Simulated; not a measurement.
Base system: Pd in the fcc (Cu type) structure (space group Fm-3m, No. 225; a = 3.9455 Å; relaxed with 0.1 eV smearing). Axes: x, y, z lie along the cube axes.

Level of theory: PBE (PAW, no spin-orbit coupling).

Strains are applied to the cell and any free atomic positions relax.

One change was made to it. Results:

```tsv
quantity	base	after
shortest interatomic distance	2.790 Å	2.782 Å
energy relative to the base (free energy F)	0 meV/atom	+0.1 meV/atom
```

### Question
Which of these changes matches the shifts?
A. tensor shear ε_xy = +0.86 %
B. tensor shear ε_xy = +1.71 %
C. tensor shear ε_xy = +1.43 %
D. tensor shear ε_xy = +0.29 %

### Answer
D, tensor shear ε_xy = +0.29 %. For comparison, the shortest interatomic distance in the other runs: tensor shear ε_xy = +1.43 % gives 2.750 Å; tensor shear ε_xy = +1.71 % gives 2.742 Å; tensor shear ε_xy = +0.86 % gives 2.766 Å.

No phonon test of stability was made. All final runs are without spin polarisation.
